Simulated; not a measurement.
A calculation on rock-salt CsH returned lattice constant a 6.097 Å, formation enthalpy -0.290 eV/atom.

For reference: formation enthalpy -0.281 eV/atom (measured, 298 K, copied from a table, unchecked, not corrected to a static lattice; as tabulated in the CRC Handbook).

Problem. Which level of theory produced these numbers?
A. r²SCAN+rVV10
B. LDA
C. r²SCAN-D4
D. PBE-D3(BJ)

Solution. B, LDA

The others give: r²SCAN-D4 6.305 Å, -0.316 eV/atom; r²SCAN+rVV10 6.286 Å, -0.294 eV/atom; PBE-D3(BJ) 6.318 Å, -0.224 eV/atom.

Unless a cell is named, each level is at its own relaxed cell (LDA 28.33, PBE-D3(BJ) 31.52, r²SCAN-D4 31.33, r²SCAN+rVV10 31.04 Å³/atom).

The program's density-functional and Hartree–Fock values are scalar-relativistic unless marked +SOC, with PAW data made under PBE.
